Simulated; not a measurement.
Consider a 32-atom cell of (Ga,Zn)(P,S) started in the zinc blende structure, site fractions Ga 0.500, Zn 0.500, P 0.500, S 0.500, short-range order -0.08 among the nearest mixed sites of the first mixed sublattice (0 is random, a negative value favours unlike neighbours), space group P1 at the end. Its start:

```yaml
crystal:
  lattice:
    - [-5.51188, 5.51272, 5.51732]
    - [5.50649, -5.50722, 5.50644]
    - [5.51898, 5.51432, -5.51182]
  atoms:
    - { symbol: Ga, position: [0.00104, 0.24652, 0.76540] }
    - { symbol: Ga, position: [0.99093, 0.49834, 0.48264] }
    - { symbol: Ga, position: [0.00488, 0.74398, 0.23776] }
    - { symbol: Ga, position: [0.23765, 0.00329, 0.74197] }
    - { symbol: Zn, position: [0.98674, 0.98915, 0.99366] }
    - { symbol: Ga, position: [0.25999, 0.25257, 0.50290] }
    - { symbol: Zn, position: [0.24837, 0.50046, 0.24964] }
    - { symbol: Ga, position: [0.51780, 0.75879, 0.76584] }
    - { symbol: Zn, position: [0.24102, 0.74329, 0.00124] }
    - { symbol: Ga, position: [0.51140, 0.01232, 0.50786] }
    - { symbol: Zn, position: [0.49933, 0.25027, 0.25105] }
    - { symbol: Zn, position: [0.75576, 0.50241, 0.76265] }
    - { symbol: Ga, position: [0.48569, 0.49800, 0.99245] }
    - { symbol: Zn, position: [0.75028, 0.75284, 0.50007] }
    - { symbol: Zn, position: [0.74942, 0.99699, 0.24456] }
    - { symbol: Zn, position: [0.75647, 0.24619, 0.99787] }
    - { symbol: P, position: [0.25008, 0.50135, 0.00425] }
    - { symbol: S, position: [0.24938, 0.74718, 0.73708] }
    - { symbol: P, position: [0.25324, 0.00095, 0.50055] }
    - { symbol: S, position: [0.49023, 0.24874, 0.99756] }
    - { symbol: S, position: [0.25815, 0.25438, 0.26187] }
    - { symbol: P, position: [0.50002, 0.49878, 0.74945] }
    - { symbol: S, position: [0.49687, 0.75251, 0.50412] }
    - { symbol: P, position: [0.74734, 0.00252, 0.00468] }
    - { symbol: S, position: [0.50174, 0.00313, 0.25615] }
    - { symbol: P, position: [0.75208, 0.25082, 0.74984] }
    - { symbol: S, position: [0.75242, 0.49745, 0.49543] }
    - { symbol: P, position: [0.00181, 0.75301, 0.99984] }
    - { symbol: S, position: [0.74474, 0.74122, 0.24519] }
    - { symbol: P, position: [0.99564, 0.99458, 0.74602] }
    - { symbol: S, position: [0.00836, 0.25849, 0.50344] }
    - { symbol: P, position: [0.00114, 0.49948, 0.24697] }
```

The mixing enthalpy is taken against the end members in the zinc blende type, relaxed in the same cell and mesh.

Method: PBE (plane waves to 420 eV, PAW). Scalar-relativistic, without spin–orbit coupling; PBE gaps are too small against experiment. Its k-point mesh 3×3×3, Fermi–Dirac width 0.01 eV.

| end member | weight | volume per atom (Å³) | PBE gap (eV) |
|---|---|---|---|
| GaP | 0.500 | 20.88 | 1.57 |
| ZnS | 0.500 | 20.19 | 2.01 |

Question: Predict the alloy's volume, bond lengths, mixing enthalpy and gap.

Answer: 
* **volume per atom**: 20.76 Å³
* **Ga–P bonds (within 1.22 times the sum of covalent radii)**: 2.346 Å on average, from 2.298 to 2.415 (17)
* **S–Zn bonds (within 1.22 times the sum of covalent radii)**: 2.427 Å on average, from 2.369 to 2.529 (17)
* **Ga–S bonds (within 1.22 times the sum of covalent radii)**: 2.415 Å on average, from 2.334 to 2.497 (15)
* **P–Zn bonds (within 1.22 times the sum of covalent radii)**: 2.339 Å on average, from 2.295 to 2.390 (15)
* **mixing enthalpy per site of the first mixed sublattice**: 166 meV
* **departure of the mean lattice parameter from Vegard's line**: +0.4 %
* **PBE gap over the mesh and listed points off it**: 0.89 eV
